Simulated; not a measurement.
## ZnCu2SnS4, pressure series

Base system: ZnCu₂SnS₄ (space group I-4, No. 82; a = 5.468 Å, c = 10.935 Å).

Cell and atoms are relaxed at each pressure.

Calculations: PBE, without spin-orbit coupling.

```csv
case,c/a ratio,lattice parameter a
base,2.000,5.468 Å
pressure 2.1 GPa,2.000,5.415 Å
pressure 4.5 GPa,2.001,5.363 Å
pressure 9 GPa,2.002,5.282 Å
pressure 15 GPa,2.003,5.194 Å
pressure 22.5 GPa,2.006,5.106 Å
```

Load acts through the strain it causes; cell and atoms are relaxed under it. Whether these cells are dynamically stable was not tested. No other phases were tried under pressure. All final runs are without spin polarisation.
